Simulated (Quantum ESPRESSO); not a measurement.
## Refining one setting for a sheet of TiSe2 (3 atoms in the cell)

```yaml
crystal:
  lattice:
    - [3.54334, 0.00000, 0.00000]
    - [-1.77167, 3.06862, 0.00000]
    - [0.00000, 0.00000, 16.94002]
  atoms:
    - { symbol: Ti, position: [0.00000, 0.00000, 0.50000] }
    - { symbol: Se, position: [0.33333, 0.66667, 0.58678] }
    - { symbol: Se, position: [0.66667, 0.33333, 0.41322] }
```

Computed with PBE, PseudoDojo standard norm-conserving (PBE) pseudopotentials (plane waves; Quantum ESPRESSO).

The starting cell was generated: these elements placed on a structure prototype, without a prior relaxation; it need not be a known phase or ordering of this composition. Its lattice was rescaled in the plane by a random factor within 2.5 % of one. Spin polarisation is off, so a magnetic state, if there is one, cannot be reached.

Held fixed: ecutwfc = 90 Ry; occupations = smearing; smearing = gauss; degauss = 0.0099958 Ry; potentials = {Ti: Ti.upf, Se: Se.upf}; K_POINTS = automatic 6 6 1 0 0 0; conv_thr = 1e-10 Ry; mixing_beta = 0.4.

ΔF is the free energy per atom less that of the last row (28.0). The mesh has a single k-point across the sheet in every row. Where the vacuum is thin, neighbouring sheets interact and the bands disperse in that direction, so those rows also carry a k-sampling error and their ΔF is not a converged binding energy between sheets.

The series runs over vacuum between outermost atoms (Å) = 3.0; 4.0; 5.0; 6.0; 8.0; 10.0; 12.0; 14.0; 15.0; 18.0; 22.0; 28.0.

### Question
From which setting on does the largest force stay within 0.005 eV/Å of the last one?

### Answer
From vacuum between outermost atoms (Å) = 6.0 on; the one before it is off by 0.0072 eV/Å. The value it settles on is 0.892 eV/Å at this level of theory and with the other settings as held.

| vacuum between outermost atoms (Å) | ΔF (meV/atom) | largest force (eV/Å) | plane waves | iterations |
|---|---|---|---|---|
| 3.0 | -40.3 | 0.896 | 6330 | 14 |
| 4.0 | 4.8 | 0.890 | 7362 | 14 |
| 5.0 | 7.5 | 0.885 | 8466 | 14 |
| 6.0 | 3.9 | 0.888 | 9492 | 13 |
| 8.0 | 0.48 | 0.892 | 11622 | 13 |
| 10.0 | 0.04 | 0.892 | 13728 | 13 |
| 12.0 | -0.01 | 0.892 | 15846 | 13 |
| 14.0 | -0.01 | 0.892 | 17962 | 13 |
| 15.0 | -0.01 | 0.892 | 19038 | 14 |
| 18.0 | -0.01 | 0.892 | 22200 | 13 |
| 22.0 | -0.01 | 0.892 | 26472 | 13 |
| 28.0 | 0.00 | 0.892 | 32820 | 12 |
